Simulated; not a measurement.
**BaS: energy against volume**

BaS (rock salt, Fm-3m, 31.726 Å³/atom at rest, cube axes along x, y and z) under an equal strain ε along all three axes. PBEsol in a plane-wave DFT program (PAW, default set), 420 eV, 9×9×9 Γ-centred mesh, Fermi-Dirac smearing 0.05 eV; ions are relaxed within the symmetry of each cell.

Here V stands for volume and E for E less E0.

| volume (Å³/atom) | E less E0 (meV/atom) | pressure (GPa) |
|---|---|---|
| 29.861 | 17.89 | 3.24 |
| 30.320 | 9.90 | 2.34 |
| 30.784 | 4.34 | 1.51 |
| 31.253 | 1.08 | 0.73 |
| 31.726 | 0.00 | 0.01 |
| 32.205 | 1.00 | -0.67 |
| 32.688 | 3.96 | -1.29 |
| 33.176 | 8.79 | -1.87 |
| 33.668 | 15.38 | -2.41 |
| 34.668 | ? | ? |

The 9 complete rows are fitted with the third-order Birch-Murnaghan form, a cubic in V^(-2/3), E against V. With u = V^(-2/3) - 0.0998, the rows have u = 0.0040956, 0.0030444, 0.0020083, 0.0009872, -0.0000170, -0.0010089, -0.0019845, -0.0029461, -0.0038919. Least squares gives E = 0.001 + 59.3·u + 1040870·u² + 2680095·u³. Residuals (row less fit): 0.003, -0.004, 0.000, 0.003, 0.000, 0.002, -0.002, -0.002, 0.002; standard error 0.003 (degrees of freedom: 5). Its minimum lies at u = -0.0000285, so V0 = (0.0997715)^(-3/2) = 31.73. There d²E/du² = 2081000, so B0 = (4/9) × 31.73^(-7/3) × 2081000 × 0.160218 = 46.5 GPa (the last factor turns the table's units into GPa).

Q: What does the fit predict for E at V = 34.668, and how far is the calculated value from it?

A: u = -0.0057452, so E = 0.001 + 59.3 × (-0.0057452) + 1040870 × (-0.0057452)² + 2680095 × (-0.0057452)³ = 33.508 meV/atom. The calculation gives 33.51 meV/atom, which the fit meets to the printed digits. The row lies outside the fitted rows, so this is an extrapolation. The fitted rows scatter only by rounding.

Other structures, which can take over under pressure, weren't tried. Rows are the converged runs of the series near zero and its far end; series whose fitted rows scatter by over a few per cent of the range, as at a crossing or softening among them, aren't shown in this form.
